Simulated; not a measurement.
Rutile FeF₂, treated with PBEsol (hard PAW).

Run with plane-wave cutoff 1050 eV, 8×8×12 k mesh (along the axes of the cell as run), Fermi–Dirac smearing 0.05 eV, magnetic order afm, spin-polarised with opposed moments.

Computed at the level's own relaxed cell.

Task: Estimate the volume per atom, equilibrium lattice constant a, c axis length and band gap that the calculation returns.

Result: 
- volume per atom: 11.86 Å³/atom
- equilibrium lattice constant a: 4.652 Å
- c axis length: 3.287 Å
- band gap: 0.22 eV (on the SCF k mesh)

Measured, for comparison: band gap 3.4 eV (temperature not stated, no zero-point or thermal correction; as tabulated in Kim et al. (2020), doi:10.1038/s41597-020-00723-8). Computed (rounded) less measured: band gap -3.18 eV.

Note: the magnetic order was assumed, not searched for or taken from measurement; the relaxation could not lower the start's symmetry, so the cell can be a saddle point above a distorted one.

Computed values are for the static lattice.

The result took around 23 core-minutes (rough).

The program is a code for electronic structure.
